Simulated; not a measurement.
```yaml
crystal:
  lattice:
    - [6.59085, 0.00995, 6.01015]
    - [0.00004, -6.60418, -6.02117]
    - [0.00002, 6.58426, -5.99920]
  atoms:
    - { symbol: Ti, position: [0.00000, 0.50165, 0.50309] }
    - { symbol: Zr, position: [0.50246, 0.75081, 0.25092] }
    - { symbol: Zr, position: [0.00000, 0.00249, 0.99812] }
    - { symbol: Zr, position: [0.49754, 0.24834, 0.74846] }
    - { symbol: Ti, position: [0.00000, 0.12335, 0.62191] }
    - { symbol: Zr, position: [0.50246, 0.37666, 0.37654] }
    - { symbol: Zr, position: [0.00000, 0.62251, 0.12688] }
    - { symbol: Zr, position: [0.49754, 0.87419, 0.87408] }
    - { symbol: Si, position: [0.49005, 0.62105, 0.62144] }
    - { symbol: Si, position: [0.00000, 0.87003, 0.37886] }
    - { symbol: Si, position: [0.50995, 0.13100, 0.13139] }
    - { symbol: Si, position: [0.00000, 0.37852, 0.86759] }
    - { symbol: Si, position: [0.00000, 0.24648, 0.25741] }
    - { symbol: Si, position: [0.49005, 0.49400, 0.99361] }
    - { symbol: Si, position: [0.00000, 0.75497, 0.74614] }
    - { symbol: Si, position: [0.50995, 0.00395, 0.50356] }
    - { symbol: O, position: [0.49533, 0.67936, 0.99480] }
    - { symbol: O, position: [0.00000, 0.93906, 0.74305] }
    - { symbol: O, position: [0.50467, 0.18403, 0.49946] }
    - { symbol: O, position: [0.00000, 0.42987, 0.25821] }
    - { symbol: O, position: [0.67720, 0.80473, 0.80421] }
    - { symbol: O, position: [0.18300, 0.05444, 0.56046] }
    - { symbol: O, position: [0.69920, 0.31380, 0.31587] }
    - { symbol: O, position: [0.18342, 0.55803, 0.05590] }
    - { symbol: O, position: [0.00000, 0.23670, 0.44034] }
    - { symbol: O, position: [0.49663, 0.49504, 0.17993] }
    - { symbol: O, position: [0.00000, 0.75308, 0.93011] }
    - { symbol: O, position: [0.50337, 0.99841, 0.68330] }
    - { symbol: O, position: [0.30080, 0.61460, 0.61667] }
    - { symbol: O, position: [0.81700, 0.87145, 0.37747] }
    - { symbol: O, position: [0.32280, 0.12753, 0.12701] }
    - { symbol: O, position: [0.81658, 0.37462, 0.87249] }
    - { symbol: O, position: [0.49533, 0.44097, 0.62554] }
    - { symbol: O, position: [0.00000, 0.68594, 0.38195] }
    - { symbol: O, position: [0.50467, 0.94564, 0.13020] }
    - { symbol: O, position: [0.00000, 0.19513, 0.86679] }
    - { symbol: O, position: [0.18342, 0.25038, 0.25251] }
    - { symbol: O, position: [0.67720, 0.49747, 0.99799] }
    - { symbol: O, position: [0.18300, 0.75355, 0.74753] }
    - { symbol: O, position: [0.69920, 0.01040, 0.50833] }
    - { symbol: O, position: [0.49663, 0.62659, 0.44170] }
    - { symbol: O, position: [0.00000, 0.87192, 0.19489] }
    - { symbol: O, position: [0.50337, 0.12996, 0.94507] }
    - { symbol: O, position: [0.00000, 0.38830, 0.68466] }
    - { symbol: O, position: [0.30080, 0.31120, 0.80913] }
    - { symbol: O, position: [0.81700, 0.57056, 0.56454] }
    - { symbol: O, position: [0.32280, 0.82027, 0.32079] }
    - { symbol: O, position: [0.81658, 0.06697, 0.06910] }
```

All values below come from PBE (plane waves to 420 eV, PAW). No spin–orbit coupling; the runs are not spin-polarised; PBE gaps are too small against experiment. Its k-point mesh 4×3×3, Fermi–Dirac width 0.01 eV.

Problem. Give the composition and order of this alloy cell, and its volume, bond lengths and gap.

Solution. A 48-atom cell of (Zr,Ti)SiO4 started in the zircon structure, site fractions Zr 0.750, Ti 0.250, short-range order 0.00 in the first shell of the mixed sites (0 is random, a negative value favours unlike neighbours), space group C2/m at the end, an ordered arrangement that its symmetry holds.
| Item | Result |
|---|---|
| volume per atom | 10.88 Å³ |
| O–Zr bonds | 2.211 Å on average, from 2.113 to 2.321 (48) |
| O–Si bonds | 1.638 Å on average, from 1.633 to 1.648 (32) |
| O–Ti bonds | 2.147 Å on average, from 1.986 to 2.382 (16) |
| Si–Zr bonds | 3.009 Å on average, from 2.995 to 3.026 (12) |
| PBE gap over the mesh and listed points off it | 2.77 eV |
